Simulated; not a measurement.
Levels about the gap of amorphous Al32O48 (80 atoms in a cell of 902 Å³, 3.00 g/cm³; zone centre alone, so wide bands show as single levels with stretches between that a denser mesh fills), at the geometry that PBE relaxed, where it gives 0.1 GPa on a denser mesh. The participation number counts the atoms over which a state spreads; weights are charges in smoothed Voronoi cells. The levels come from a single point, so bond lengths are those of that geometry. Method of the levels: PBE, scalar-relativistic without spin-orbit coupling. Sampling: the zone centre alone; Fermi-Dirac width 0.02 eV; no spin polarisation. At PBE the levels at the filled edge of the gap are localised (band-tail or defect states), and the nearest spread-out levels lie 3.8 eV apart at the zone centre.

It comes from a melt-quench run on a machine-learned potential (CHGNet), relaxed afterwards by DFT. O atoms were pushed apart under 1.9 Å during the dynamics, to hinder bonds among them. The hot cell started wider than the set density and was brought back towards it in steps. It is the lowest in DFT energy of 2 quenches. It is a model cell: composition and starting density were chosen by hand, and all elements were melted together. No dispersion term was used. A short ab initio anneal came between quench and relaxation. Its density started from a set value of 3.05 and ended at 3.00 g/cm³. The quench (nominally 83 K/ps over its main leg) was far faster than any real one, so the model tends to hold more defects than a real film. A cell of this size samples the disorder only roughly. The volume was free in the relaxation, at fixed shape. Stress components on the final sampling reach 4.1 GPa.

```
E - E(highest filled), eV  filling  participation number        largest on  weight O  weight Al
-------------------------  -------  --------------------  ----------------  --------  ---------
-0.44                       filled                  11.7   O, 3 neighbours      0.94       0.06
-0.41                       filled                  11.1   O, 2 neighbours      0.95       0.05
-0.39                       filled                   9.1   O, 2 neighbours      0.95       0.05
-0.32                       filled                   7.0   O, 3 neighbours      0.94       0.06
-0.16                       filled                   9.6   O, 2 neighbours      0.95       0.05
-0.09                       filled                   9.3   O, 3 neighbours      0.96       0.04
0.00                        filled                   4.1   O, 3 neighbours      0.95       0.05
3.28                         empty                  68.0   O, 3 neighbours      0.58       0.42
5.13                         empty                  28.0  Al, 4 neighbours      0.60       0.40
5.41                         empty                  19.0  Al, 4 neighbours      0.58       0.42
5.53                         empty                  36.2  Al, 4 neighbours      0.61       0.39
5.73                         empty                  50.0  Al, 4 neighbours      0.63       0.37
5.79                         empty                  24.4  Al, 5 neighbours      0.57       0.43
5.96                         empty                  42.7   O, 3 neighbours      0.58       0.42
```

Most localised among these is the filled level at +0.00 eV, on a O atom, which has 3 neighbours (Al 1.74 Å, Al 1.84 Å, Al 2.01 Å).
